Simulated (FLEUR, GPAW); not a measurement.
A FLEUR input for a self-consistent single point of a (001) slab of Hf (cut from a parent of space group no. 194; 4 atoms in the cell) (DFT, PBE, all-electron FLAPW (FLEUR, film geometry), scalar-relativistic valence):

Input of the input generator:

```
Hf slab
&input film=t /
6.1274376445 -0.0000001591 0.0000000000
-3.0637186845 5.3065167398 0.0000000000
0.0000000000 0.0000000000 23.3007155321 20.3007155321
1.0
1.0 1.0 1.0

4
72 0.3333333333 0.6666666667 -7.1503577661
72 0.6666666667 0.3333333333 -2.3835265435
72 0.3333333333 0.6666666667 2.3835265435
72 0.6666666667 0.3333333333 7.1503577661

&comp jspins=1 /
&kpt div1=9 div2=9 div3=1 /
&end /
```

```xml
<?xml version="1.0" encoding="UTF-8" standalone="no"?>
<fleurInput fleurInputVersion="0.39">
   <comment>
      Hf slab                                                                                             
   </comment>
   <calculationSetup>
      <cutoffs Kmax="3.8" Gmax="15.2" GmaxXC="15.2" numbands="0"/>
      <scfLoop itmax="100" minDistance="0.00001" maxIterBroyd="15" imix="Anderson" alpha="0.05" precondParam="0.8" spinf="2.0"/>
      <coreElectrons ctail="T" frcor="F" kcrel="0" coretail_lmax="0"/>
      <xcFunctional name="pbe" relativisticCorrections="F"/>
      <magnetism jspins="1"/>
      <soc l_soc="F" theta="0.0" phi="0.0" spav="F"/>
      <expertModes spex="0" secvar="F"/>
      <geometryOptimization l_f="T" forcealpha="1.0" forcemix="BFGS" epsdisp="0.00001" epsforce="0.00001"/>
      <ldaU l_linMix="F" mixParam="0.05" spinf="1.0"/>
   </calculationSetup>
   <cell>
      <bzIntegration valenceElectrons="104.0" mode="gauss" fermiSmearingEnergy="0.00183747">
         <kPointListSelection listName="default-1"/>
         <!-- k-points included here -->
         <xi:include xmlns:xi="http://www.w3.org/2001/XInclude" href="kpts.xml"> </xi:include>
      </bzIntegration>
      <!-- symmetry operations included here -->
      <xi:include xmlns:xi="http://www.w3.org/2001/XInclude" href="sym.xml"> </xi:include>
      <filmLattice scale="1.0" dVac="21.1000" dTilda="23.6000">
         <bravaisMatrixFilm>
            <row-1>    6.1274376444999996    -0.0000001591000000</row-1>
            <row-2>   -3.0637186845000000     5.3065167398000002</row-2>
         </bravaisMatrixFilm>
         <vacuumEnergyParameters vacuum="1" spinUp="-.25" spinDown="-.25"/>
      </filmLattice>
   </cell>
   <atomSpecies>
      <species name="Hafnium (Hf)" element="Hf" atomicNumber="72">
         <mtSphere radius="2.68" gridPoints="925" logIncrement="0.014"/>
         <atomicCutoffs lmax="10" lnonsphr="8"/>
         <electronConfig flipSpins="F">
            <coreConfig>(1s1/2) (2s1/2) (2p1/2) (2p3/2) (3s1/2) (3p1/2) (3p3/2) (4s1/2) (3d3/2) (3d5/2) (4p1/2) (4p3/2) (4d3/2) (4d5/2)</coreConfig>
            <valenceConfig>(5s1/2) (5p1/2) (5p3/2) (6s1/2) (4f5/2) (4f7/2) (5d3/2) (5d5/2)</valenceConfig>
            <stateOccupation state="(5d3/2)" spinUp="0.4" spinDown="0.4"/>
            <stateOccupation state="(5d5/2)" spinUp="0.6" spinDown="0.6"/>
         </electronConfig>
         <energyParameters s="6" p="6" d="5" f="5"/>
         <lo type="SCLO" l="0" n="5" eDeriv="0"/>
         <lo type="SCLO" l="1" n="5" eDeriv="0"/>
         <lo type="SCLO" l="3" n="4" eDeriv="0"/>
      </species>
   </atomSpecies>
   <atomGroups>
      <atomGroup species="Hafnium (Hf)">
         <filmPos label="                   1">1.000/3.000 -1.000/3.000 -7.1503577661</filmPos>
         <filmPos label="                   4">-1.000/3.000 1.000/3.000 7.1503577661</filmPos>
         <force calculate="T" relaxXYZ="TTT"/>
      </atomGroup>
      <atomGroup species="Hafnium (Hf)">
         <filmPos label="                   2">-1.000/3.000 1.000/3.000 -2.3835265435</filmPos>
         <filmPos label="                   3">1.000/3.000 -1.000/3.000 2.3835265435</filmPos>
         <force calculate="T" relaxXYZ="TTT"/>
      </atomGroup>
   </atomGroups>
   <output dos="F" band="F" slice="F">
      <checks vchk="F" cdinf="F"/>
      <bandDOS minEnergy="-.5*Htr" maxEnergy="0.5*Htr" sigma="0.015" storeEVData="T"/>
      <vacuumDOS vacdos="F" integ="F" star="F" nstars="0" locx1="0.0" locy1="0.0" locx2="0.0" locy2="0.0" nstm="0" tworkf="0.0"/>
      <unfoldingBand unfoldBand="F" supercellX="1" supercellY="1" supercellZ="1"/>
      <plotting iplot="0" polar="F">
         <plot TwoD="T" vec1="  1.0  0.0  0.0" vec2="  0.0  1.0  0.0" vec3="  0.0  0.0  1.0" zero="  0.0  0.0 -0.5" file="plot"/>
      </plotting>
      <chargeDensitySlicing numkpt="0" minEigenval="0.0" maxEigenval="0.0" nnne="0" pallst="F"/>
      <specialOutput eonly="F"/>
      <magneticCircularDichroism mcd="F" energyLo="-10.0" energyUp="0.0"/>
   </output>
  <!-- We include the file relax.xml here to enable relaxations (see documentation) -->
  <xi:include xmlns:xi="http://www.w3.org/2001/XInclude" href="relax.xml"> <xi:fallback/> </xi:include>
</fleurInput>
```

Write the same calculation as an input for GPAW.

This is the input that was run; spellings and numerical settings could be chosen otherwise.

```python
from ase import Atoms
from ase.units import GPa
from gpaw import GPAW

atoms = Atoms(['Hf', 'Hf', 'Hf', 'Hf'],
              cell=[[3.242500, 0.000000, 0.000000],
                    [-1.621250, 2.808088, 0.000000],
                    [0.000000, 0.000000, 19.567600]],
              scaled_positions=[[0.333333, 0.666667, 0.306629],
                                [0.666667, 0.333333, 0.435541],
                                [0.333333, 0.666667, 0.564459],
                                [0.666667, 0.333333, 0.693371]],
              pbc=True)

calc = GPAW(mode={'name': 'pw', 'ecut': 600},
            xc='PBE',
            kpts=(9, 9, 1),
            occupations={'name': 'methfessel-paxton', 'width': 0.05, 'order': 0},
            nbands=-12,
            symmetry={'symmorphic': False, 'tolerance': 0.0005},
            maxiter=100)

atoms.calc = calc

energy = atoms.get_potential_energy()
print('Energy (eV):', round(energy, 6))
forces = atoms.get_forces()
print('Forces (eV/Ang):')
print(forces.round(5))
stress = atoms.get_stress()
print('Stress (GPa, Voigt):', (stress / GPa).round(4))
```

Basis settings and potentials, where a program has them, do not carry over. This input uses DFT PBE, plane waves, GPAW PAW datasets PBE (gpaw-data 1.0.1).

The starting cell comes from a database of computed structures (which also holds hypothetical and non-ambient phases and stackings), without a prior relaxation at this level. The slab is cut from that crystal, and its faces are unrelaxed. Its lattice was rescaled in the plane by a random factor within 2.5 % of one.
